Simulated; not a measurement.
NiAs-type CoSb was calculated with PBEsol-D3(BJ) (PAW).

From the output:

```
Crystal: 4 atoms, lattice volume = 62.739 Å³
Basis set: ecut = 520 eV, 1669 PW (Γ), exchange–correlation on 60×60×80 points (8 copies of the dense FFT grid, shifted against one another)
Bands: 39, of which v1, the nominal top of the filled ones, is band 32 counted from 1 (31 counted from 0)
Symmetry: 24 space group operations
Space group: P63/mmc (ITA 194), of the structure as read, at distance tolerance 4.0e-5 Å
k-points: 259 of 3888
Functional: x = pbesol(κ = 0.804, μ = 0.12345679012345678), c = pbesol(β = 0.046)
SCF iter   1: F=—  HF=-23005.071012 eV  |F-HF|=—  |Δ(HF+E_count)|=         —  Δρ=1.39e-2  dr2=6.30e-2
SCF iter   2: F=—  HF=-23005.061176 eV  |F-HF|=—  |Δ(HF+E_count)|=   9.84e-3  Δρ=4.44e-3  dr2=6.60e-3
  ...
SCF iter   8: F=—  HF=-23005.060229 eV  |F-HF|=—  |Δ(HF+E_count)|=   6.69e-9  Δρ=3.94e-6  dr2=6.79e-9
SCF iter   9: F=-23005.060229 eV  HF=-23005.060229 eV  |F-HF|=1.24e-10  |Δ(HF+E_count)|=  3.71e-10  Δρ=5.85e-7  dr2=2.62e-10
SCF 1 converged in 9 iterations: F = -23005.060229 eV  dr2 = 2.62e-10
SCF converged after 9 iterations
Free energy (F): -23005.060229 eV
Internal energy: -23005.040994 eV  (E = F + TS)
E sigma→0 (E₀):  -23005.050611 eV
Fermi energy:    16.736272 eV
--- Forces (eV/Å), atoms counted from 1 ---
  atom   1  Co    -0.00000000     0.00000000     0.00000000
  atom   2  Co    -0.00000000    -0.00000000     0.00000000
  atom   3  Sb    -0.00000000    -0.00000000     0.00000000
  atom   4  Sb     0.00000000     0.00000000     0.00000000
--- Stress (GPa, compression-positive) ---
       -0.010954      -0.000000       0.000000
        0.000000      -0.010954       0.000000
        0.000000       0.000000      -0.010465
  P = ⅓ Tr σ = -0.0108 GPa (-0.108 kbar)
```

Write an input file that could have produced this run (the log leaves some choices open).

This is not unique; one that fits is 
Input:
```yaml
crystal:
  lattice:
    - [1.8906816465, -3.2747566726, 0.0]
    - [1.8906816465, 3.2747566726, 0.0]
    - [0.0, 0.0, 5.0665605107]
  atoms:
    - { symbol: Co, position: [0.0, 0.0, 0.5] }
    - { symbol: Co, position: [0.0, 0.0, 0.0] }
    - { symbol: Sb, position: [0.3333333333, 0.6666666667, 0.25] }
    - { symbol: Sb, position: [0.6666666667, 0.3333333333, 0.75] }
basis:
  ecutwfc: 520
  ecutrho_ratio: 4
  xc_grid: 2
kpoints:
  mp_grid: { grid: [18, 18, 12] }
hamiltonian:
  xc: pbesol
  dispersion: d3bj
  pseudopotentials: { kind: paw }
scf:
  occupations: { method: fermi_dirac, width: 0.05 }
  convergence: { dr2_threshold: 0.0000000004 }
output:
  forces: true
  stress: true
  eigenvalues: true
```

The PAW data were made under PBE.

Computing time: about 25 core-seconds (a rough figure).
